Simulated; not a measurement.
Start from PbI2 in the CdI2 type structure (space group P-3m1, No. 164).

```xyz
3
Lattice="4.5599 0.0000 0.0000 -2.2800 3.9490 0.0000 0.0000 0.0000 7.0539" Properties=species:S:1:pos:R:3 pbc="T T T"
Pb     0.0000     0.0000     0.0000
I      0.0000     2.6327     1.8814
I      2.2800     1.3163     5.1725
```

Cartesian axes are those of the cell as printed.

The values are results of r2SCAN+rVV10, no spin-orbit coupling, not measurements.

Before the change:

| Quantity | Value |
|---|---|
| Volume per atom | 42.34 Å³ |
| Band gap | 2.58 eV |
| Hole mass | 0.61 mₑ along k, 1.0 mₑ across (at A) |

One thing is altered: biaxial strain +1.09 %, plane normal [001], relaxed out of plane (Cartesian); in-plane vectors clamped, the third vector and the atoms free.

Problem. What happens to the volume per atom?

Solution. The volume per atom goes up by 0.47 Å³, from 42.34 Å³ to 42.81 Å³.

Problem. Predict the new band gap.

Solution. The band gap decreases by 0.02 eV, from 2.58 eV to 2.56 eV.

Problem. What does the calculation give for the hole mass after the change?

Solution. The hole mass changes from 0.61 mₑ along k, 1.0 mₑ across (at A) to 0.72 mₑ along k, 1.0 mₑ across (at A).

Spin-orbit coupling, missing from the scalar runs, can matter with I and Pb. Effective masses come from finite differences of ±0.01 Å⁻¹. Along k means along the line from Γ to the band edge. Whether these cells are dynamically stable was not tested.
